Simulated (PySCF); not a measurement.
PySCF 2.14.0, BP86/def2-svpd, df: B(H)3(CO) (B.[C-]#[O+]), 6 atoms. The geometry is a generated start, not checked to be a minimum at this level.

```
Property                       Value
-------------------  ---------------
task                          energy
method                          bp86
basis                      def2-svpd
two-electron scheme  density fitting
mol.max_memory               3000 MB
mf.max_cycle                     100
mf.conv_tol          1e-09 (default)
mf.grids.level           3 (default)
basis functions                   87
grid points                    71672
```

```xyz
6

B     -0.4924    -0.0352    -0.1482
H     -1.0945    -0.4743     0.7754
H     -0.8639     1.0471    -0.4604
H     -0.4605    -0.7871    -1.0675
O      2.0024     0.1592     0.6119
C      0.9089     0.0903     0.2887
```

With the defaults (mf.DIIS = CDIIS, mf.diis = true, mf.init_guess = minao, mf.level_shift = 0, mf.diis_space = 8, mf.damp = 0, mf.diis_start_cycle = 1, mf.diis_damp = 0) it converges in 11 Fock builds. One run each on 2 threads, 1 BLAS thread, with these changes:
- mf.DIIS = ADIIS
- mf.init_guess = atom
- mf.diis_space = 5
- mf.DIIS = EDIIS
- mf.level_shift = 0.1 Hartree
- mf.diis_damp = 0.3
- mf.init_guess = mod_huckel
- mf.damp = 0.7, mf.diis_start_cycle = 8
- mf.diis = false

Which runs fail or end elsewhere than the default run?

No convergence: mf.DIIS = EDIIS; mf.diis = false (the run ends without SCF convergence in 100 cycles). The rest reach the solution of the defaults.

| setting | Fock builds | end |
|---|---|---|
| the defaults | 11 | same solution |
| mf.diis_damp = 0.3 | 11 | same solution |
| mf.level_shift = 0.1 Hartree | 12 | same solution |
| mf.diis_space = 5 | 12 | same solution |
| mf.init_guess = atom | 12 | same solution |
| mf.init_guess = mod_huckel | 15 | same solution |
| mf.damp = 0.7, mf.diis_start_cycle = 8 | 15 | same solution |
| mf.DIIS = ADIIS | 25 | same solution |
| mf.DIIS = EDIIS | 101 | no convergence |
| mf.diis = false | 101 | no convergence |
